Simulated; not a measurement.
The parent structure is InAs in the zinc blende structure (space group F-43m, No. 216; a = 6.0261 Å). Axes: x, y, z lie along the cube axes.

Computed with plane-wave PAW DFT at the LDA level (unnamed code 420 eV), no spin-orbit coupling.

Strains are applied to the cell and any free atomic positions relax; under biaxial strain the out-of-plane vector relaxes too.

One change was made to it. Results:

```csv
quantity,base,after
energy relative to the base (free energy F),0 meV/atom,+7.8 meV/atom
volume per atom,27.35 Å³,27.90 Å³
"pressure (mean of the normal stresses, compression positive)",0.0 GPa,-1.2 GPa
```

Task: Which change produced these results?
A. biaxial strain −1.50 %, plane normal [001], relaxed out of plane
B. biaxial strain −0.50 %, plane normal [001], relaxed out of plane
C. biaxial strain +0.50 %, plane normal [001], relaxed out of plane
D. biaxial strain +2.50 %, plane normal [001], relaxed out of plane
E. biaxial strain −3.00 %, plane normal [001], relaxed out of plane

Result: D, biaxial strain +2.50 %, plane normal [001], relaxed out of plane. For comparison, the energy relative to the base in the other runs: biaxial strain −3.00 %, plane normal [001], relaxed out of plane gives +13 meV/atom; biaxial strain −1.50 %, plane normal [001], relaxed out of plane gives +3.1 meV/atom; biaxial strain +0.50 %, plane normal [001], relaxed out of plane gives +0.3 meV/atom; biaxial strain −0.50 %, plane normal [001], relaxed out of plane gives +0.3 meV/atom.

A case with no gap was solved on a k-mesh chosen for an insulator, which is coarse for it. Stability against distortions was not tested. The final runs are not spin-polarised.
